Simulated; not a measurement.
Take TaC in the rock salt structure (space group Fm-3m, No. 225; a = 4.4760 Å; relaxed with 0.1 eV smearing) as the base. Axes: x, y, z lie along the cube axes.

The values are results of plane-wave PAW DFT at the PBE level (unnamed code 420 eV), spin-orbit coupling left out, earlier PAW set, not measurements.

Strains are applied to the cell and any free atomic positions relax; under biaxial strain the out-of-plane vector relaxes too; under stress the whole cell relaxes.

One change was made to it. Results:

| quantity | base | after |
|---|---|---|
| shortest interatomic distance | 4.229 bohr | 4.048 bohr |
| energy relative to the base (free energy F) | 0 meV/atom | +55 meV/atom |

Q: Name the change that was made.
(A) biaxial strain −3.51 %, plane normal [001], relaxed out of plane
(B) isotropic strain +5.07 %
(C) uniaxial stress, 8 GPa compression along x
(D) uniaxial strain ε_zz = −4.29 %

A: D, uniaxial strain ε_zz = −4.29 %. For comparison, the energy relative to the base in the other runs: isotropic strain +5.07 % gives +0.224 eV/atom; biaxial strain −3.51 %, plane normal [001], relaxed out of plane gives +79 meV/atom; uniaxial stress, 8 GPa compression along x gives +3.0 meV/atom.

Beyond what the load breaks, stability against distortions was not tested. The final runs are not spin-polarised. An odd electron count without spin: TaC.
